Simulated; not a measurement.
# MoSe2: Ir on a Se site

The parent structure is a 12-atom supercell of MoSe2 in the 2H-MoS2 type structure (space group P6_3/mmc, No. 194; a = 3.305 Å, c = 13.096 Å; layered, stacked along the Cartesian z axis) at its relaxed geometry.

Modification: one Se atom is replaced by Ir, atoms relaxed at fixed cell, starting from a slightly rattled geometry.

All numbers come from r2SCAN+rVV10, without spin-orbit coupling. k-mesh 4×7×2 (Γ-centred); smearing 0.01 eV (Fermi–Dirac).

```csv
quantity,base,changed,shift
pressure,0.0 GPa,-1.1 GPa,-1.1 GPa
largest displacement of a host atom from its site in the perfect cell,–,0.19 Å,–
```

Final structure:

```xyz
12
Lattice="4.9581 -2.8626 0.0000 1.6527 2.8626 0.0000 0.0000 0.0000 13.0957" Properties=species:S:1:pos:R:3 pbc="T T T"
Mo     4.9722    -0.9580     3.3560
Mo     1.6688    -0.9594     3.3674
Mo     1.6440     0.9562     9.7476
Mo     3.2536    -1.8821     9.7303
Ir     4.9997    -0.9824     8.0792
Se     1.6118    -0.9335     8.0635
Se     1.6700     0.9484     1.7025
Se     3.3176    -1.9111     1.6981
Se     1.6585     0.9549     5.0187
Se     3.3325    -1.9195     5.0291
Se     4.9093    -0.9295    11.3966
Se     1.6285    -0.9433    11.4413
```

The magnetic state is the one reached from the starting moments; the real material's order can differ, and small cells can't hold many antiferromagnetic ones. The cell is small, so the values are those of an ordered compound at a high defect concentration; dilute-limit values will differ. The mesh was chosen for an insulator and is coarse for the gapless case. The defect cell is spin-polarised and ends with 1.0 μB.
